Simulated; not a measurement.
Substrate model: Si(100) 2x1 dimer surface, one row of 4 dimers, 5 layers, bottom layer H-capped and fixed, every top atom capped by H; cell 7.7 x 15.3 Å; two neighbouring H replaced by OH; about 5 Å thick over the host's atoms, 24 atoms held; the lower dihydride is canted and the layers over it are shifted sideways by a few tenths of an Å, alike in all states. Level of theory: PBE-D3(BJ) (plane waves to 420 eV, PAW). Sampling: 2x1x1 k points. The slab states were run without spin polarisation. Slab thickness, cell and mesh are as stated and are not converged limits. No zero-point or entropy terms are included. Each state was relaxed from one prepared geometry.

One GaCl3 a cell is brought to Si(100)-2x1:H with two OH. Relaxed result near the molecule:

```csv
atom,x (Å),y (Å),z (Å)
H(30),8.802,4.461,9.014
H(60),8.809,12.174,9.027
H(61),4.591,12.175,9.030
O(62),4.207,8.230,9.199
H(63),3.267,8.179,9.569
O(64),9.303,8.201,9.215
H(65),8.536,7.746,9.637
Ga(a0),5.654,8.468,10.494
Cl(a1),4.616,8.621,12.361
Cl(a2),6.709,10.192,9.711
Cl(a3),6.824,6.627,10.186
```

### Question
What is the adsorption energy against the free GaCl3 and the slab before, and how much of it is dispersion?

### Answer
-1.43 eV (negative: bound); the D3 term gives -0.61 eV of it. Bonds to the surface: O(62)-Ga(a0) 1.96 Å.

Here GaCl3 is the monomer.
